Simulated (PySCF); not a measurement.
PySCF 2.14.0, B3LYP/def2-svp, df: Al2(mu-Cl)2(F)4 ([F][Al]([F])[Cl].[F][Al]([F])[Cl]), 8 atoms. The geometry is a generated start, not checked to be a minimum at this level.

task: energy
method: b3lyp
basis: def2-svp
two-electron scheme: density fitting
mol.max_memory: 3000 MB
mf.max_cycle: 100
mf.init_guess: minao (default)
mf.DIIS: CDIIS (default)
mf.diis_space: 8 (default)
mf.conv_tol: 1e-09 (default)
mf.grids.level: 3 (default)
basis functions: 128
grid points: 133168

```xyz
8

Al     1.4605     0.0461     0.0142
Al    -1.4586    -0.0448    -0.0178
Cl    -0.0490     1.5996    -0.0705
F      2.1705     0.0823     1.4929
F      2.3117     0.0628    -1.3851
Cl     0.0499    -1.5988    -0.0432
F     -2.2035    -0.0595     1.4434
F     -2.2814    -0.0878    -1.4339
```

One run each on 2 threads, 1 BLAS thread. Values of level_shift (Hartree) tried: 0 (default), 0.1, 0.3, 1.

Question: Which value of level_shift (Hartree) needs the fewest Fock builds, and what happens away from it?

Answer: Fewest Fock builds, within one of each other: 0 (default) with 11, 0.1 with 11. The count rises to 25 at 1. All converge to one solution.

| level_shift (Hartree) | Fock builds | end |
|---|---|---|
| 0 (default) | 11 | same solution |
| 0.1 | 11 | same solution |
| 0.3 | 14 | same solution |
| 1 | 25 | same solution |
